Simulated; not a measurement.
# A computed series for GaN: response to strain

Start from GaN in the wurtzite structure (space group P6_3mc, No. 186; a = 3.2184 Å, c = 5.2432 Å). Axes: x lies along a and z along c of the hexagonal cell.

Strains are applied to the cell and any free atomic positions relax.

All numbers come from an electronic-structure code, PBE, PAW, cutoff 420 eV, spin-orbit coupling left out.

Notes on the quantities. energy relative to the base: free energy F; pressure: mean of the normal stresses, compression positive.

```tsv
case	volume per atom	band gap	energy relative to the base	pressure
base	11.76 Å³	1.71 eV	0 meV/atom	0.00 GPa
tensor shear ε_xz = +0.33 %	11.76 Å³	1.70 eV	+0.2 meV/atom	0.00 GPa
tensor shear ε_xz = +1.33 %	11.76 Å³	(withheld)	+2.3 meV/atom	0.01 GPa
tensor shear ε_xz = +1.67 %	11.75 Å³	(withheld)	+3.7 meV/atom	0.02 GPa
tensor shear ε_xz = +2.00 %	11.75 Å³	(withheld)	+5.3 meV/atom	0.02 GPa
tensor shear ε_xz = +0.67 %	11.76 Å³	1.69 eV	(withheld)	0.01 GPa
tensor shear ε_xz = +1.00 %	11.76 Å³	1.67 eV	+1.3 meV/atom	0.01 GPa
```

### Question
Some entries are withheld; estimate them.

### Answer

- tensor shear ε_xz = +1.33 %, band gap: 1.65 eV
- tensor shear ε_xz = +1.67 %, band gap: 1.63 eV
- tensor shear ε_xz = +2.00 %, band gap: 1.61 eV
- tensor shear ε_xz = +0.67 %, energy relative to the base: +0.6 meV/atom

Whether these cells are dynamically stable was not tested.
